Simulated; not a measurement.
Surface energy of the (0001) surface of rhombohedral Bi in its 1x1 cell, outermost plane spacing 2.24 Å in the ideal cut, worked from total energies, which count from the potentials' own zero.

Computed with PBE with D3(BJ) dispersion (plane waves to 420 eV, PAW).

Model: 6-atom slab, 10.0 Å thick at the start (thin: gaps and levels are the slab's own), 10x10x1 mesh, Fermi-Dirac 0.1 eV, dipole correction, all atoms relaxed (the ideal cut splits bilayers, but on relaxing the planes pair up anew into three whole bilayers, so the energy is that of the bilayer-terminated surface); held to the start's symmetry, so lower structures may exist; no spin, no spin-orbit, no U.

| quantity | value |
|---|---|
| slab, Bi6 | -74381.0674 eV |
| bulk cell, Bi2, on the slab's in-plane mesh | -24793.9994 eV |
| area of one face | 17.794 Å² |

### Question
What surface energy follows, as the mean over the slab's two faces?

### Answer
the slab holds N = 3 bulk cells, so E(slab) − N·E(bulk) = 0.931 eV. Divided by 2A = 35.59 Å² this is 26.2 meV/Å², and with 1 eV/Å² = 16.02 J/m², γ = 0.42 J/m².
